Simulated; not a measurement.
A bare Mo wire along [100], 9 atoms a period, relaxed period 3.062 Å, atoms relaxed at each strain.

| strain | energy (meV a period) | axial force (nN) |
|---|---|---|
| -0.015 | +38.6 | -2.76 |
| +0.015 | +36.2 | +2.45 |

Level of theory: PBE (plane waves to 420 eV, PAW). Mesh 1×1×20. No spin polarisation, so a magnetic state wasn't tested. Isolated but for its images some 11 Å away. An idealised model, cut from the bulk lattice. Only distortions within the start's symmetry and period were free. Values not marked SOC lack spin–orbit coupling. Buckling under compression is shut out by symmetry and the short period. Energies are free energies at a Fermi–Dirac width of 0.05 eV, from the unstrained cell.

Largest distance between nuclei across the axis 5.8 Å.

Q: Work out the axial stiffness dF/dε in two ways, and what it means for a modulus.

A: From the forces: (+2.45 − (-2.76))/0.030 = 174 nN. From the energies: (E₊ + E₋)/(ε² c) = 0.0748 eV/(0.015² × 3.062 Å) = 108.6 eV/Å = 174 nN. The two agree to within 1 %. A modulus needs an area, which is a convention at this size: a disc as wide as the nuclei (5.8 Å) gives 659 GPa, one 2.5 Å wider 322 GPa.
